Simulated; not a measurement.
# Pressure series in PtS2

Start from PtS2 in the CdI2 type structure (space group P-3m1, No. 164; a = 3.5596 Å, c = 4.3843 Å; layered).

This cell is relaxed at the level below, which binds the layers too strongly: c comes out far shorter than in real PtS2, and the crystal has no gap, whereas real bulk PtS2 is a semiconductor. The series shows how this over-bound structure responds to pressure.

Cell and atoms are relaxed at each pressure.

Computed with PBEsol-D3(BJ) (plane waves to 420 eV, PAW, no spin-orbit coupling).

Notes on the quantities. enthalpy: H = E + PV relative to the base's energy.

```tsv
change	volume per atom	enthalpy	c/a ratio
base	16.04 Å³	–	1.232
pressure −2 GPa	16.56 Å³	-0.20 eV/atom	1.261
pressure −1 GPa	16.27 Å³	-0.10 eV/atom	___
pressure 0.3 GPa	15.98 Å³	+0.03 eV/atom	1.229
pressure 0.7 GPa	15.90 Å³	+0.07 eV/atom	1.225
pressure 1.5 GPa	15.75 Å³	+0.15 eV/atom	1.218
pressure 3 GPa	15.51 Å³	+0.30 eV/atom	___
pressure 5 GPa	15.23 Å³	+0.49 eV/atom	1.196
pressure 7.5 GPa	14.93 Å³	+0.72 eV/atom	1.185
pressure 10 GPa	14.67 Å³	+0.95 eV/atom	___
```

Problem. Some entries are withheld; estimate them.

Solution. 
- pressure −1 GPa, c/a ratio: 1.244
- pressure 3 GPa, c/a ratio: 1.207
- pressure 10 GPa, c/a ratio: 1.176

Load acts through the strain it causes; cell and atoms are relaxed under it. No phonon test of stability was made. No other phases were tried under pressure. The final runs are not spin-polarised.

The program is a first-principles code.
